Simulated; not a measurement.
Model: C(111) 1x1 surface, 12 top atoms, 3 bilayers, bottom bilayer H-capped and fixed, every top atom capped by H; cell 7.5 x 8.7 Å; two neighbouring H replaced by OH; about 5 Å thick over the host's atoms, 36 atoms held. Method: PBE-D3(BJ) (plane waves to 420 eV, PAW). k mesh 2 x 1 x 1. The slab states were run without spin polarisation. No Hubbard U. Results hold for this slab, coverage and mesh. Energies are static: no zero-point or thermal part. Each state was relaxed from one prepared geometry.

End state of this step: the surface fragment of DMZ exchanges a second ligand with a neighbouring O-H group. Atoms near the product:

```csv
atom,x (Å),y (Å),z (Å)
H(29),-0.066,4.392,7.814
H(30),1.253,6.555,7.809
H(77),-1.272,2.168,7.813
H(92),-2.515,4.364,7.806
O(94),2.678,4.603,8.194
O(96),1.119,1.917,8.191
H(97),0.331,2.695,10.801
Zn(a0),1.517,3.482,8.976
C(a5),0.244,3.703,11.236
H(a6),1.017,4.413,10.882
H(a7),-0.740,4.113,10.993
H(a8),0.380,3.617,12.320
```

### Question
What energy does it take to move CH4 into the gas, one a cell, with the surface relaxed behind it, and what are its closest contacts before it leaves?

### Answer
0.24 eV. Its closest contacts to the rest of the cell: H(a6)...Zn(a0) 2.18 Å, H(97)...Zn(a0) 2.31 Å, C(a5)...Zn(a0) 2.60 Å.

Here DMZ is dimethylzinc.
